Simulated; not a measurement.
Pressure series in KNbO3

Consider KNbO$_{3}$ (space group P4mm, No. 99; a = 3.9753 Å, c = 4.1075 Å).

Cell and atoms are relaxed at each pressure.

Calculations: r2SCAN (PAW, spin-orbit coupling left out).

Candidates:
(a) pressure 0.9 GPa
(b) pressure 2.1 GPa
(c) pressure −2 GPa
(d) pressure −1 GPa
(e) pressure 22.5 GPa

For the base:

| Item | Result |
|---|---|
| c/a ratio | 1.033 |

### Question
Order them by c/a ratio, highest first.

### Answer
(c) pressure −2 GPa (1.048), (d) pressure −1 GPa (1.039), (a) pressure 0.9 GPa (1.029), (b) pressure 2.1 GPa (1.024), (e) pressure 22.5 GPa (1.003)

Load acts through the strain it causes; cell and atoms are relaxed under it. Stability against distortions was not tested. No other phases were tried under pressure. This is not the structure that KNbO3 has at room temperature and ambient pressure.
